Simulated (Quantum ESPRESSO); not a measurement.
## σyy against uniaxial strain in rock-salt ZrC (space group 225): C12 (Quantum ESPRESSO, PBE)

```
ZrC
1.0
    0.00000     2.35523     2.35523
    2.31991     0.00000     2.35523
    2.31991     2.35523     0.00000
Zr C
1 1
Direct
  0.00000   0.00000   0.00000
  0.50000   0.50000   0.50000
```

Level of theory: PBE, PSlibrary PAW (PBE) pseudopotentials (plane waves; Quantum ESPRESSO). Settings: ecutwfc = 72 Ry; ecutrho = 576 Ry; occupations = smearing; smearing = fermi-dirac; degauss = 0.0036749 Ry; potentials = {Zr: Zr.pbe-spn-kjpaw_psl.1.0.0.UPF, C: C.pbe-n-kjpaw_psl.1.0.0.UPF}; K_POINTS = automatic 24 24 24 0 0 0; conv_thr = 1e-10 Ry; mixing_beta = 0.3. The cell above is the first row's. The rows stretch one cube axis (x) by the strain ε and hold the other two. Stress is positive in tension. In all rows fractional positions and the k mesh are held.

```
ε (%)  σyy (GPa)
-----  ---------
-1.5           ?
-1.0       -0.89
-0.5       -0.36
0.0         0.17
0.5         0.68
1.0         1.19
1.5         1.68
2.0         2.16
```

Taking a parabola for σyy over the 7 complete rows: Least squares gives σyy = 0.169 + 1.0393·ε - 0.0214·ε². Residuals (row less fit): 0.002, -0.004, 0.001, -0.003, 0.003, 0.000, -0.002; standard error 0.003 (degrees of freedom: 4). The slope at ε = 0, 1.0393 GPa per cent, gives C12 ≈ 100 × 1.0393 = 104 GPa, for the static lattice.

Q: What does the fit predict for σyy at ε = -1.5, and how far is the calculated value from it?

A: σyy = 0.169 + 1.0393 × (-1.5) - 0.0214 × (-1.5)² = -1.438 GPa. The calculation gives -1.44 GPa, which the fit meets to the printed digits. The row lies outside the fitted rows, so this is an extrapolation. From the scatter of the fitted rows alone, a prediction at this place has a standard error of 0.006 GPa, so the miss is 0.3 times that.

Carrying the step between the two nearest rows on in a straight line would have given -1.42, off by 0.02; series whose last step already gives the withheld value aren't shown. The reference cell has the volume at which an earlier scan in this program and functional put its minimum by a fit. The runs keep the symmetry of the cell, so they don't test it for distortions. The unstrained cell stands at a pressure of -0.17 GPa, and the constants belong to that pressure. By symmetry this strain leaves no force on the atoms; the largest in the rows is 0.000 eV/Å. Without a gap such slopes are sensitive to mesh and smearing. Cutoffs and mesh are single choices, not tested for convergence of this quantity. Series with a scatter that would blur these digits, or in which a gap closes, are not shown. Strain series were run only where this level's volume lies within 10 % of a first guess from the measured size.
